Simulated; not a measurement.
The reference is SrTe in the rock salt structure (space group Fm-3m, No. 225; a = 6.6067 Å). Axes: x, y, z lie along the cube axes.

Perturbation: biaxial strain +4.22 %, plane normal [111], relaxed out of plane (Cartesian); in-plane vectors clamped, the third vector and the atoms free.

Levels (PAW): PBEsol (420 eV, no SOC); HSE06+SOC (420 eV, noncollinear with spin-orbit coupling).

The geometry is relaxed with PBEsol.

| Property | Value |
|---|---|
| PBEsol valence-band top at Γ | 0.00, -0.35, -0.35 eV |
| PBEsol lowest conduction level above the VBM at special points | F 1.42 eV; Γ 2.28 eV; S₀ 2.37 eV |

With HSE06+SOC at the same geometry, the valence-band top at Γ (three highest Kramers pairs, from the VBM) becomes 0.00, -0.28, -1.12 eV (PBEsol: 0.00, -0.35, -0.35 eV); the lowest conduction level above the VBM at special points changes from F 1.42 eV; Γ 2.28 eV; S₀ 2.37 eV to F 2.00 eV; Γ 3.03 eV; S₀ 3.01 eV.

Single points use the geometry relaxed with PBEsol. The hybrid gap comes from the SCF mesh plus the semilocal run's edge points and a few special points and is an upper bound. Differences between runs with and without spin-orbit coupling are approximate. With Te present, leaving out spin-orbit coupling can change the band edges. The levels and masses belong to the bands next to the band gap. No phonon test of stability was made. Labels are those of the standard path for the cell's own space group.
